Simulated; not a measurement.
A. CaO in the rock salt structure
B. NaI in the rock salt structure
C. rock salt AgCl
D. zinc blende AlP

### Question
Rank these crystals by direction-averaged lattice thermal conductivity at 300 K, highest first (the linearised phonon Boltzmann equation (three-phonon plus isotope scattering) with the contribution of coherences between modes added, PBEsol).

### Answer
D (84 W/(m K)), A (26 W/(m K)), B (2.4 W/(m K)), C (0.69 W/(m K))

 Spin-orbit coupling is not included.

Supercell, cutoff and meshes were set by a common rule and not converged for this crystal in particular.
